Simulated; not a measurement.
Take AgI (space group P6_3mc, No. 186; a = 4.435 Å, c = 14.611 Å; layered, stacked along the Cartesian z axis) as the base.

One thing is altered: the layers are restacked (one layer a cell, next layer not shifted, start P-3m1; a/√3 is a third of the long diagonal of a hexagonal layer's cell, and shifts in brackets are in units of the in-plane vectors) and relaxed.

Levels (PAW): PBE-D3(BJ) (420 eV, no SOC); r2SCAN (500 eV, without spin-orbit coupling); HSE06 (420 eV, scalar-relativistic without spin-orbit coupling); PBE+SOC (420 eV, spin-orbit coupling included).

At the geometry relaxed with PBE-D3(BJ), these levels gave the following band gaps, in shuffled order: (a) 1.44 eV, (b) 2.47 eV, (c) 1.89 eV, (d) 1.16 eV.

Match each gap to its level.

(a) PBE-D3(BJ); (b) HSE06; (c) r2SCAN; (d) PBE+SOC.

Single points use the geometry relaxed with PBE-D3(BJ). The spin-orbit shifts are approximate. With I present, leaving out spin-orbit coupling can change the band edges. No phonon test of stability was made.
